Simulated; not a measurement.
# Effect of uniaxial strain ε_zz = −1.50 % on CaSe

Consider CaSe in the rock salt structure (space group Fm-3m, No. 225; a = 5.8685 Å). Axes: x, y, z lie along the cube axes.

It is then changed as follows: the cell is compressed by 1.50 % along z with no lateral relaxation; the atoms relax in the strained cell.

The values are results of PBEsol, no spin-orbit coupling, not measurements. k-mesh 10×10×10 (Γ-centred); smearing 0.05 eV (Fermi–Dirac).

| quantity | base | changed | shift |
|---|---|---|---|
| energy relative to the base (free energy F) | 0 meV/atom | +2.2 meV/atom | +2.2 meV/atom |
| pressure (mean of the normal stresses, compression positive) | 0.00 GPa | 0.84 GPa | +0.84 GPa |
| band gap | 1.88 eV | 1.83 eV | -0.05 eV |
| gap character | – | indirect, Γ → M | – |
| smallest direct gap | 2.85 eV | 2.79 eV | -0.06 eV |
| electron mass | 1.4 mₑ along k, 0.27 mₑ across (at X) | 1.4 mₑ along k, 0.27 mₑ across (at M, the cubic cell's X point along z) | – |
| valence-band top at Γ (three highest levels, from the VBM) | 0.00, 0.00, 0.00 eV | 0.00, -0.01, -0.01 eV | – |
| stress (xx, yy, zz, yz, xz, xy; compression positive) | – | (0.28, 0.28, 1.95, 0.00, 0.00, 0.00) GPa | – |

Final structure:

```yaml
crystal:
  lattice:
    - [0.00000, 2.93425, 2.89024]
    - [2.93425, 0.00000, 2.89024]
    - [2.93425, 2.93425, 0.00000]
  atoms:
    - { symbol: Ca, position: [0.00000, 0.00000, 0.00000] }
    - { symbol: Se, position: [0.50000, 0.50000, 0.50000] }
```

Effective masses come from finite differences of ±0.01 Å⁻¹. Along k means along the line from Γ to the band edge. Stability against distortions was not tested. Labels are those of the standard path for the cell's own space group.
